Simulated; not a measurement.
# Effect of biaxial strain +1.25 %, plane normal [111], relaxed out of plane on SrO

Base system: SrO in the rock salt structure (space group Fm-3m, No. 225; a = 5.1949 Å). Axes: x, y, z lie along the cube axes.

One thing is altered: biaxial strain +1.25 %, plane normal [111], relaxed out of plane (Cartesian); in-plane vectors clamped, the third vector and the atoms free.

Computed with PBE, scalar-relativistic without spin-orbit coupling. k-mesh 11×11×11 (Γ-centred); smearing 0.05 eV (Fermi–Dirac).

Volume per atom: 17.83 Å³ (base 17.52 Å³)
Space group: R-3m (No. 166) (base Fm-3m (No. 225))
Shortest interatomic distance: 2.613 Å (base 2.597 Å)
Energy relative to the base (free energy F): +2.9 meV/atom
Pressure (mean of the normal stresses, compression positive): -1.41 GPa (base 0.00 GPa)
Band gap: 3.30 eV (base 3.33 eV)
Gap character: indirect, Γ → F
Electron mass: 1.2 mₑ along k, 0.41 mₑ across (at X) (base 1.2 mₑ along k, 0.41 mₑ across (at X))
Valence-band top at Γ (three highest levels, from the VBM): 0.00, -0.04, -0.04 eV (base 0.00, 0.00, 0.00 eV)
Valley order (the lowest conduction-band minima on the path, energy above the VBM, named in the base's zone): X along [001] 3.30 eV; Γ 3.64 eV (base X along ⟨100⟩ 3.33 eV; Γ 3.79 eV)
Out-of-plane strain: -0.76 %
Ratio −ε⊥/ε∥: 0.61
Mean in-plane stress (compression positive): -2.1 GPa

Final structure (turned so that z lies along the plane normal):

```yaml
crystal:
  lattice:
    - [3.71928, 0.00000, 0.00000]
    - [1.85964, 3.22099, 0.00000]
    - [1.85964, -1.07366, 2.97644]
  atoms:
    - { symbol: Sr, position: [0.00000, 0.00000, 0.00000] }
    - { symbol: O, position: [0.00000, 0.50000, 0.50000] }
```

Masses are band curvatures over ±0.01 Å⁻¹ around the edge. Along k means along the line from Γ to the band edge. No phonon test of stability was made. k-point labels follow each cell's own Brillouin zone.
